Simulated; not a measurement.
## 2 layers of BP-ML, twisted by 32.2° (BP-ML is planar boron phosphide; BP-ML a predicted or substrate-bound sheet, here free)

Level of theory: PBE+D3(BJ) (plane waves to 420 eV, PAW). Spin–orbit coupling is left out; PBE gaps are too small against experiment. Its k-point mesh 3×3×1, Fermi–Dirac width 0.01 eV. A dipole correction is on.

The gap between facing atomic planes is 3.69 Å. The step of the vacuum level across the stack (top less bottom) comes out as 0.00 eV and the interaction energy of the frozen layers is -16.6 meV/Å². The interaction energy without the D3 term at this geometry is +3.6 meV/Å² and the PBE gap over the mesh and listed points off it is 0.84 eV. The valence and conduction edges under the vacuum level of the lower face is 5.21 and 4.37 eV.

```xyz
52
Lattice="11.5586 0.0000 0.0000 -5.7793 10.0100 0.0000 0.0000 0.0000 21.5000" Properties=species:S:1:pos:R:3 pbc="T T T"
B      0.4450     1.7969     8.8838
B     -0.4447     4.8771     8.8795
B     -1.3333     7.9566     8.8795
B      3.5564     1.0267     8.8780
B      2.6674     4.1067     8.8814
B      1.7780     7.1864     8.8795
B      6.6684     0.2567     8.8814
B      5.7793     3.3367     8.8793
B      4.8902     6.4167     8.8780
B      4.0007     9.4969     8.8838
B      8.8912     2.5666     8.8780
B      8.0020     5.6466     8.8814
B     -4.4456     8.7262     8.8838
P      1.7798     0.5144     8.8822
P      0.8895     3.5917     8.9047
P      0.0000     6.6733     8.8725
P     -0.8893     9.7518     8.8751
P      4.0009     2.8243     8.8860
P      3.1107     5.9042     8.8751
P      2.2240     8.9844     8.9047
P      7.1123     2.0527     8.8860
P      6.2247     5.1330     8.8860
P      5.3349     8.2115     8.8822
P     10.2232     1.2841     8.8822
P     -2.2214     4.3640     8.8751
P     -3.1135     7.4439     8.9047
B     -2.2229     8.9833    12.6220
B      0.0000     6.6733    12.6207
B      0.8891     9.7533    12.6186
B      1.3336     1.2838    12.6162
B      2.2228     4.3634    12.6186
B      3.1119     7.4434    12.6220
B      9.7800     0.5131    12.6162
B      4.4460     2.0534    12.6205
B      5.3346     5.1330    12.6205
B      6.2243     8.2132    12.6162
B      7.5573     2.8236    12.6205
B     -3.1119     5.9034    12.6186
B     -0.8891     3.5933    12.6220
P     -1.7784     7.1858    12.6140
P      0.4454     4.8770    12.6140
P      1.3330     7.9573    12.6140
P     -3.9995     9.4956    12.6178
P      2.6658     2.5662    12.5953
P      3.5579     5.6461    12.6249
P      4.4439     8.7259    12.6178
P      4.8900     0.2582    12.6249
P      5.7793     3.3367    12.6275
P      6.6687     6.4183    12.5953
P      8.0033     1.0256    12.5953
P      8.8900     4.1058    12.6249
P     -0.4444     1.7985    12.6178
```
